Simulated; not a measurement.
# CdSe under a change: Ru on a Se site, symmetric start (arrangement B)

Take a 16-atom supercell of CdSe in the zinc blende structure (space group F-43m, No. 216; a = 6.1333 Å) at its relaxed geometry as the base.

It is then changed as follows: one Se atom is replaced by Ru, atoms relaxed at fixed cell.

Method: r2SCAN/PAW, spin-orbit coupling left out. Γ-centred 4×4×4 mesh, Fermi–Dirac width 0.01 eV.

- Pressure: 0.6 GPa (base 0.0 GPa)
- Energy gained by relaxation: 0.02 eV
- Mean distance from the defect site to its nearest host atoms: 2.69 Å (base 2.66 Å)

Other magnetic orders, which the real material may have, were not ruled out. The cell is small, so the values are those of an ordered compound at a high defect concentration; dilute-limit values will differ. The defect started on the symmetric site and kept its symmetry, so it may sit on a saddle. The defect cell is spin-polarised and ends with 2.0 μB.
